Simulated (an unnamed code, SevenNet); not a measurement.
For TaN (P-62m, No. 189), the machine-learned potential SevenNet-l3i5 (trained on PBE and PBE+U data) gives:

```
Property               Value
-------------------  -------
lattice parameter a  5.236 Å
c axis length        2.925 Å
```

Task: What does r²SCAN-D4 (unnamed code, plane waves, PAW) give for the same quantities?

Result: 
- lattice constant a: 5.194 Å (drops by 0.8 %)
- lattice parameter c: 2.903 Å (drops by 0.8 %)

Changes are worked out from the printed values.

Unless a cell is named, each level is at its own relaxed cell (SevenNet-l3i5 11.57, r²SCAN-D4 11.30 Å³/atom).

Levels without +SOC leave out spin–orbit coupling, which shifts energies and cells of such heavy elements.

The unnamed code's density-functional and Hartree–Fock values are scalar-relativistic unless marked +SOC, with PAW data made under PBE.
